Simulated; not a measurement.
Response to strain in InAgTe2

Consider InAgTe2 in the chalcopyrite structure (space group I-42d, No. 122).

```
InAgTe2
1.0
   -3.21597     3.21597     6.38292
    3.21597    -3.21597     6.38292
    3.21597     3.21597    -6.38292
In Te Ag
2 4 2
Cartesian
  0.00000   0.00000   6.38292
  3.21597   0.00000   3.19146
  1.55165   1.60798   1.59573
 -1.60798   1.66431   4.78719
  1.66431   1.60798   7.97865
  4.82395   1.55165  -1.59573
  0.00000   0.00000   0.00000
  0.00000   3.21597   3.19146
```

Cartesian axes are those of the cell as printed.

The base cell is relaxed. Strains are applied to it with the other cell strains held at zero, and any free atomic positions relax.

Computed with Kohn–Sham DFT with the PBEsol functional, run with PAW and 420 eV plane waves, no spin-orbit coupling.

Candidates:
(a) uniaxial strain ε_zz = −2.25 %
(b) uniaxial strain ε_zz = −3.00 %
(c) uniaxial strain ε_zz = −1.50 %

Notes on the quantities. energy relative to the base: free energy F.

Problem. Estimate the energy of each relative to the base, in meV/atom.

Solution. (c) uniaxial strain ε_zz = −1.50 % (+1.3 meV/atom), (a) uniaxial strain ε_zz = −2.25 % (+3.0 meV/atom), (b) uniaxial strain ε_zz = −3.00 % (+5.3 meV/atom)

Whether these cells are dynamically stable was not tested.
